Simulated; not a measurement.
The reference is ZnGeP$_{2}$ in the chalcopyrite structure (space group I-42d, No. 122; a = 5.424 Å, c = 10.710 Å). Axes: x, y, z lie along a, b, c of the conventional cell.

Calculations: PBEsol/PAW, no SOC.

Modification: uniaxial strain ε_xx = −1.50 %, all other strain components held at zero; the atoms relax in the strained cell.

Q: Predict the stress tensor and what it implies for the stiffness.

A: Stress of the strained cell less that of the base (GPa, compression positive):
```
   2.00    0.00    0.00
   0.00    0.94    0.00
   0.00    0.00    0.96
```

Then −Δσ_ii/ε with ε = -0.0150 gives secant stiffness values (nonlinear terms included at this strain): C11 ≈ 133 GPa, C12 ≈ 63 GPa and C13 ≈ 64 GPa.

No phonon test of stability was made.
